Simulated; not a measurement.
## A computed series for HgS: response to strain

Consider HgS (space group P3_221, No. 154; a = 4.467 Å, c = 9.759 Å; made of chains). Axes: x lies along a and z along c of the hexagonal cell.

Strains are applied to the cell and any free atomic positions relax; under stress the whole cell relaxes.

Method: PBE, PAW, cutoff 420 eV, without spin-orbit coupling, earlier PAW set.

Notes on the quantities. energy relative to the base: free energy F.

| change | band gap | smallest direct gap | volume per atom | energy relative to the base |
|---|---|---|---|---|
| base | 1.83 eV | 1.87 eV | 28.10 Å³ | 0 meV/atom |
| uniaxial strain ε_xx = −4.31 % | 1.67 eV | 1.72 eV | 26.89 Å³ | +2.6 meV/atom |
| tensor shear ε_xy = +0.82 % | 1.83 eV | 1.86 eV | 28.10 Å³ | +0.1 meV/atom |
| uniaxial stress, 5 GPa compression along z | zero | – | 24.61 Å³ | +108 meV/atom |
| tensor shear ε_yz = −0.33 % | 1.83 eV | 1.87 eV | 28.10 Å³ | 0.0 meV/atom |
| tensor shear ε_xz = −0.82 % | 1.83 eV | 1.86 eV | 28.10 Å³ | +0.2 meV/atom |

Spin-orbit coupling, missing from the scalar runs, can matter with Hg. Stability under load was not tested beyond the relaxation. The final runs are not spin-polarised. Under uniaxial stress, 5 GPa compression along z atoms moved by over 0.3 Å (layers or molecules slid or turned), so the response is not a plain elastic one. No dispersion term is included, though the crystal is made of layers, chains or molecules, so its spacings can come out too wide. Under uniaxial stress, 5 GPa compression along z the cell changed shape so far that it is another structure. The zero or small gap of HgS under uniaxial stress, 5 GPa compression along z can change with the level of theory.
